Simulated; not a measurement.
## The (0001) surface of 4H silicon carbide, Si-terminated, Cl on every top atom (bottom of the slab: 1 H on 1 bottom site)

All values below come from HSE06, at the PBE geometry (plane waves to 420 eV, PAW).

Set-up: 10 atoms, 11.5 Å thick at the start with caps and adatoms (thin: gaps and levels are the slab's own); mesh 6x6x1; 0.025 eV smearing; dipole correction on; single point; on the structure that PBE left under its start's symmetry; no spin, no spin-orbit, no U. It is one candidate, not shown to be the stable structure of the face.

| Quantity | Result |
|---|---|
| gap of the slab on its k-mesh | 2.92 eV |
| highest filled level below the top vacuum level | 6.99 eV |
| cost | around 3.0 core-minutes (rough) |
